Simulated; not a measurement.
# Amorphous Hf18O35H

The cell was made by melting and quenching with the CHGNet potential and then relaxed with DFT. O atoms were pushed apart under 1.9 Å during the dynamics, to hinder bonds among them. The hot cell started wider than the set density and was brought back towards it in steps. It is the lowest in DFT energy of 2 quenches. It is a model cell: composition and starting density were chosen by hand, and all elements were melted together. No dispersion term was used. Cycles of charging and discharging annealed it further.

Methods: PBE, scalar-relativistic without spin-orbit coupling; r2SCAN, scalar-relativistic without spin-orbit coupling; HSE06, scalar-relativistic without spin-orbit coupling. Geometry, pressure, stress and energy are those of the PBE run. Its sampling: a 2×2×2 Γ-centred mesh; Fermi-Dirac width 0.02 eV; collinear spin, started from a total moment of 1 μB (at the end a net moment of 1.0 μB). Other functionals are single points at the zone centre (r2SCAN at 500 eV; exact exchange cut at the cell's faces), free to take moments where seeds were set. The usual formal charges leave 3 electrons over, so the level spacing at the Fermi energy parts defect or band states and needn't be the band gap. In the spin-polarised cell the level spacing at the Fermi energy can part levels of unlike spin. The PBE spacing changes from 0.36 eV at the zone centre to 0.25 eV on the mesh, so it is a value of this cell and mesh.

```yaml
number_of_atoms_in_the_cell: 54
Density (held, not predicted): 9.07 g/cm³
volume_per_atom: 12.79 Å³
Pressure on a 2×2×2 Γ-centred mesh: 0.10 GPa
Largest force and stress component on that mesh (the relaxation ran on the zone centre alone): 0.23 eV/Å and 4.0 GPa
Energy relative to HfO2 (P2_1/c) + H2 gas + hcp Hf (lowest mix at this level among the phases computed, not always the ambient ones): 0.237 eV/atom
Level spacing at the Fermi energy on a 2×2×2 Γ-centred mesh (PBE): 0.25 eV
Level spacing at the Fermi energy at the zone centre (PBE): 0.36 eV
Level spacing at the Fermi energy at the zone centre (r2SCAN): 0.56 eV
Level spacing at the Fermi energy at the zone centre (HSE06): 0.98 eV
net_moment: 1.00 μB
```

Cut-offs for bonds: Hf-Hf 3.34 Å, Hf-O 2.76 Å, Hf-H 2.27 Å, O-O 1.58 Å, O-H 1.16 Å, H-H 0.90 Å. Two cations that share two anions don't count as bonded, nor two that share one unless they lie closer than Hf-Hf 3.25 Å.

The mean coordination of Hf by anions is 6.22 (3 with 5, 8 with 6, 7 with 7); one pair of Hf atoms is in close contact besides. The mean coordination of O comes out as 3.23 (2 with 2, 23 with 3, 10 with 4). The mean coordination of H is 1.00 (1 with 1). The mean Hf-O bond is 2.161 Å (spread 0.150 Å, 112 counted) and the mean Hf-Hf close contact is 3.050 Å (spread 0.000 Å, 1 counted).

Its density started from a set value of 9.07 g/cm³. The quench (nominally 500 K/ps over its main leg) was far faster than any real one, so the model tends to hold more defects than a real film. A cell of this size samples the disorder only roughly. The volume was held where the preparation left it, at a PBE pressure of 0.1 GPa. Stress components on the final sampling reach 4.0 GPa. On a 2×2×2 Γ-centred mesh force components of up to 0.23 eV/Å stay, since the relaxation ran on the zone centre alone. Cycles of charging lowered its energy after that relaxation.
